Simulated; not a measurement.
Results of HSE06 (plane waves, PAW) for C (R-3m, No. 166, 2 atoms in the cell; start mp-169; rhombohedral graphite, with ABC-stacked layers).

Run with plane-wave cutoff 460 eV, 12×12×8 k mesh (along the axes of the cell as run), Fermi–Dirac smearing 0.01 eV, scalar-relativistic PAW data made under PBE.

Computed at the level's own relaxed cell.

```yaml
crystal:
  lattice:
    - [2.12146, -1.22484, -0.01163]
    - [2.12146, 1.22484, -0.01163]
    - [-1.39252, 0.00000, 3.91541]
  atoms:
    - { symbol: C, position: [0.83336, 0.83336, 0.00007] }
    - { symbol: C, position: [0.16664, 0.16664, 0.99993] }
```

Q: List the 5 lowest band energies at Γ above −25 eV (eV, relative to the highest filled level among the k-points sampled), grouping those that round alike.

A: At Γ: -22.17, -8.43, -3.91 (×2), 3.71.

Note: the run warned that its exchange threshold was loose for the stress; the cell comes from a level without a dispersion term, so the layers lie too far apart. Rhombohedral graphite is a semimetal whose bands touch near K; the k-points sampled miss the touching, so the zero lies slightly below it and all levels read slightly too high.

A start named mp-… is a Materials Project structure, which need not be a measured phase.
